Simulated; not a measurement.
A geometry from early in the relaxation of OH on monolayer 1H WS2, one in a 3x3 cell, started at the site 'top S'.

```xyz
29
Lattice="9.5622 0.0000 0.0000 -4.7811 8.2811 0.0000 0.0000 0.0000 22.5000" Properties=species:S:1:pos:R:3 pbc="T T T"
W      0.0243     1.8350    11.2607
W     -1.5937     4.6036    11.2470
W     -3.1818     7.3818    11.2536
W      3.1671     1.8307    11.2569
W      1.5937     4.6006    11.2500
W     -0.0019     7.3625    11.2492
W      6.3734     1.8439    11.2476
W      4.7818     4.6018    11.2474
W      3.1939     7.3671    11.2508
S      1.6094     0.9148    12.8254
S     -0.0022     3.6937    12.8248
S     -1.5887     6.4380    12.8236
S      4.7857     0.9203    12.8215
S      3.1892     3.6879    12.8221
S      1.5964     6.4441    12.8185
S      7.9605     0.9233    12.8232
S      6.3759     3.6835    12.8186
S      4.7805     6.4380    12.8220
S      1.5944     0.9218     9.6493
S      0.0018     3.6707     9.6815
S     -1.5982     6.4480     9.6776
S      4.7711     0.9244     9.6817
S      3.1853     3.6723     9.6815
S      1.5971     6.4443     9.6820
S      7.9826     0.9312     9.6845
S      6.3758     3.6831     9.6765
S      4.7905     6.4488     9.6810
O      1.5719     0.9472    14.5755
H      2.2038     0.9494    15.3277
```

Model: 29-atom slab, 2x2x1 mesh, Fermi-Dirac 0.01 eV, dipole correction, one frame; no symmetry held; spin-polarised, no spin-orbit, no U, no dispersion correction.

Task: Which of the free atoms feel forces over three tenths of the largest in PBE run with an electronic-structure code, and what are they? Held atoms (counted from 1): 5.

Result: 

```
atom  Fx (eV/Å)     Fy     Fz
----  ---------  -----  -----
O28       -1.17   0.06   1.12
H29        0.64  -0.03  -0.66
S10        0.45   0.04  -0.58
```
